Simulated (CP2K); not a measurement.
A self-consistent single point of the (001) slab of KBr (cut from a parent of space group no. 225; 4 atoms in the cell) with CP2K.

Method: PBE, GPW, DZVP-MOLOPT-SR-GTH basis, GTH-PBE potentials (GTH_POTENTIALS) (CP2K).

The change in words: vacuum of 8 angstrom (first run: 14 Å). Reference geometry:
```yaml
crystal:
  lattice:
    - [4.64357, 0.00000, 0.00000]
    - [-4.64357, 4.64357, 0.00000]
    - [0.00000, 0.00000, 17.28349]
  atoms:
    - { symbol: Br, position: [0.00000, 0.50000, 0.59499] }
    - { symbol: Br, position: [0.00000, 0.00000, 0.40501] }
    - { symbol: K, position: [0.00000, 0.00000, 0.59499] }
    - { symbol: K, position: [0.00000, 0.50000, 0.40501] }
```

Reference input (self-consistent single point, DFT PBE, GPW, DZVP-MOLOPT-SR-GTH basis, GTH-PBE potentials (GTH_POTENTIALS)): CUTOFF = 500 Ry; REL_CUTOFF = 50 Ry; SMEAR/METHOD = FERMI_DIRAC; ELECTRONIC_TEMPERATURE = 116.05 K; KPOINTS/SCHEME = MONKHORST-PACK 3 3 1; XC_FUNCTIONAL = PBE; Br/BASIS_SET = DZVP-MOLOPT-SR-GTH-q7; Br/POTENTIAL = GTH-PBE-q7; K/BASIS_SET = DZVP-MOLOPT-SR-GTH-q9; K/POTENTIAL = GTH-PBE-q9; METHOD = GPW; EPS_DEFAULT = 1e-11. This run's input differs from it in these lines:

```diff
@@ -64,3 +64,3 @@
       B -4.64357000 4.64357000 0.00000000
-      C 0.00000000 0.00000000 17.28349500
+      C 0.00000000 0.00000000 11.28348400
       PERIODIC XYZ
@@ -69,6 +69,6 @@
       SCALED
-      Br       0.00000000     0.50000000     0.59498900
-      Br       0.00000000     0.00000000     0.40501100
-      K        0.00000000     0.00000000     0.59498900
-      K        0.00000000     0.50000000     0.40501100
+      Br       1.00000000     0.50000000     0.64550000
+      Br       0.00000000     0.00000000     0.35450000
+      K        0.00000000     0.00000000     0.64550000
+      K        1.00000000     0.50000000     0.35450000
     &END COORD
```

Output, abridged:

```
 SCF WAVEFUNCTION OPTIMIZATION

  Step     Update method      Time    Convergence         Total energy    Change
     1 NoMix/Diag. 0.30E+00      -     2.01849038       -83.5192291275 -8.35E+01
     2 Broy./Diag. 0.30E+00      -     0.06661554       -82.8303520818  6.89E-01
     3 Broy./Diag. 0.30E+00      -     0.08499050       -83.3217351389 -4.91E-01
     4 Broy./Diag. 0.30E+00      -     0.01256016       -83.5627688057 -2.41E-01
     5 Broy./Diag. 0.30E+00      -     0.00842879       -83.5565067894  6.26E-03
     6 Broy./Diag. 0.30E+00      -     0.00398786       -83.5861490411 -2.96E-02
   [... 7 lines left out ...]
    14 Broy./Diag. 0.30E+00      -     0.00000139       -83.6029300757 -1.79E-05
    15 Broy./Diag. 0.30E+00      -     0.00000016       -83.6029312982 -1.22E-06
    16 Broy./Diag. 0.30E+00      -     0.00000010       -83.6029281521  3.15E-06
    17 Broy./Diag. 0.30E+00      -     0.00000001       -83.6029274245  7.28E-07
  *** SCF run converged in    17 steps ***

  Overlap energy of the core charge distribution:               0.00000000000000
  Self energy of the core charge distribution:               -169.53896985610078
  Core Hamiltonian energy:                                     39.47050811454149
  Hartree energy:                                              60.48279711084435
  Exchange-correlation energy:                                -14.01726279377426
  Electronic entropic energy:                                  -0.00000000000000
  Fermi energy:                                                -0.00871134444451

  Total energy:                                               -83.60292742448920
  Total energy (extrapolated to T->0):                        -83.60292742448920

   [... lines left out ...]

 STRESS| Analytical stress tensor [bar]
 STRESS|                        x                   y                   z
 STRESS|      x        2.11109041361E+03   9.06777166160E-02  -9.62133266408E-10
 STRESS|      y        9.06777166160E-02   2.11119315968E+03  -1.81765927486E-10
 STRESS|      z       -9.62133266408E-10  -1.81765927486E-10   2.19654057130E+03
 STRESS| 1/3 Trace                                             2.13960804820E+03
```

The run converged in 17 iterations. Against the reference run the free energy hardly moves (within 1 meV/atom), the largest force hardly changes (0.097 to 0.098 eV/Å) and the gap on the mesh goes from 4.513 to 4.331 eV.

The starting cell has typed, rounded lattice constants, without a prior relaxation at this level. The slab is cut from that crystal, and its faces are unrelaxed. Its lattice was rescaled by up to half a per cent. Spin polarisation is off, which suits this closed-shell ionic slab; a gap of a slab can lie between surface states. Values carry the incompleteness of an atom-centred basis.
